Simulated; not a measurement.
```
CELL_PARAMETERS angstrom
      6.50781     0.00000     0.00000
     -3.25390     5.63593     0.00000
      0.00000     0.00000    10.59032
ATOMIC_POSITIONS crystal
  Ga 0.17132 0.33566 0.99734
  Ga 0.16448 0.33224 0.50023
  Y  0.16667 0.83333 0.00285
  Ga 0.16667 0.83333 0.49968
  Ga 0.66434 0.33566 0.99734
  Ga 0.66776 0.33224 0.50023
  Ga 0.66434 0.82868 0.99734
  Ga 0.66776 0.83552 0.50023
  Ga 0.33507 0.17014 0.25616
  Ga 0.33612 0.17225 0.74528
  Ga 0.33507 0.66493 0.25616
  Ga 0.33612 0.66388 0.74528
  Ga 0.83333 0.16667 0.24780
  Ga 0.83333 0.16667 0.74968
  Ga 0.82986 0.66493 0.25616
  Ga 0.82775 0.66388 0.74528
  N  0.16802 0.33401 0.18762
  N  0.16338 0.33169 0.68583
  N  0.16667 0.83333 0.21174
  N  0.16667 0.83333 0.68952
  N  0.66599 0.33401 0.18762
  N  0.66831 0.33169 0.68583
  N  0.66599 0.83198 0.18762
  N  0.66831 0.83662 0.68583
  N  0.33476 0.16951 0.44226
  N  0.34576 0.19151 0.92935
  N  0.33476 0.66524 0.44226
  N  0.34576 0.65424 0.92935
  N  0.83333 0.16667 0.43578
  N  0.83333 0.16667 0.93878
  N  0.83049 0.66524 0.44226
  N  0.80849 0.65424 0.92935
```

All values below come from PBE (plane waves to 420 eV, PAW). No spin–orbit coupling; PBE gaps are too small against experiment. Its k-point mesh 4×4×2, Fermi–Dirac width 0.01 eV.

Problem. Give the composition and order of this alloy cell, and its volume, bond lengths and gap.

Solution. A 32-atom cell of (Ga,Y)N started in the wurtzite structure, site fractions Ga 0.938, Y 0.062, short-range order -0.07 in the first shell of the mixed sites (0 is random, a negative value favours unlike neighbours), space group P3m1 at the end, an ordered arrangement that its symmetry holds.
| Property | Result |
|---|---|
| volume per atom | 12.14 Å³ |
| Ga–N bonds | 1.979 Å on average, from 1.937 to 2.015 (60) |
| N–Y bonds | 2.176 Å on average, from 2.164 to 2.212 (4) |
| PBE gap over the mesh and listed points off it | 1.67 eV |
